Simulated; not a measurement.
Consider TaSe3 (space group P2_1/m, No. 11; a cell from a computed database, its experimental status unchecked; chains along the Cartesian y axis, joined into layers that contain the b and a+c directions, so that z is not the stacking axis).

```
CELL_PARAMETERS angstrom
      9.93241     0.00000     0.00000
      0.00000     3.45713     0.00000
     -3.14573     0.00000    10.02740
ATOMIC_POSITIONS crystal
  Ta 0.04725 0.75000 0.32978
  Ta 0.95275 0.25000 0.67022
  Ta 0.37329 0.75000 0.80753
  Ta 0.62671 0.25000 0.19247
  Se 0.12015 0.75000 0.60145
  Se 0.87985 0.25000 0.39855
  Se 0.74282 0.75000 0.61162
  Se 0.25718 0.25000 0.38838
  Se 0.57508 0.25000 0.91760
  Se 0.42492 0.75000 0.08240
  Se 0.20097 0.25000 0.86905
  Se 0.79903 0.75000 0.13095
  Se 0.07517 0.25000 0.15439
  Se 0.92483 0.75000 0.84561
  Se 0.42025 0.25000 0.63846
  Se 0.57975 0.75000 0.36154
```

Cartesian axes are those of the cell as printed.

All numbers come from plane-wave PAW DFT at the PBEsol level (unnamed code 420 eV), scalar-relativistic without spin-orbit coupling.

Base values:

- Shortest interatomic distance = 2.579 Å

Now apply this change: uniaxial stress, 0.5 GPa tension along z; all other stress components relax to zero.

Question: What does the calculation give for the energy relative to the base and shortest interatomic distance after the change?

Answer: The energy increases by 4.5 meV/atom; the shortest interatomic distance rises by 0.021 Å, from 2.579 Å to 2.600 Å. These are different pairs: Se–Se in the base, Ta–Se after the change. The Ta–Se bond itself hardly changes, while the Se–Se pair lengthens past it.

Without a gap, meshes like the base's 4×11×4 leave anisotropic stresses uncertain by several tenths of a GPa, and small strain energies with them. Load acts through the strain it causes; cell and atoms are relaxed under it. Stability under load was not tested beyond the relaxation. All final runs are without spin polarisation. Under uniaxial stress, 0.5 GPa tension along z atoms moved by over 0.3 Å (layers or molecules slid or turned), so the response is not a plain elastic one. No dispersion term is included in the PBEsol runs, so the weak forces between the layers, on which this response rests, are poorly described. Under uniaxial stress, 0.5 GPa tension along z the cell changed shape so far that it is another structure.
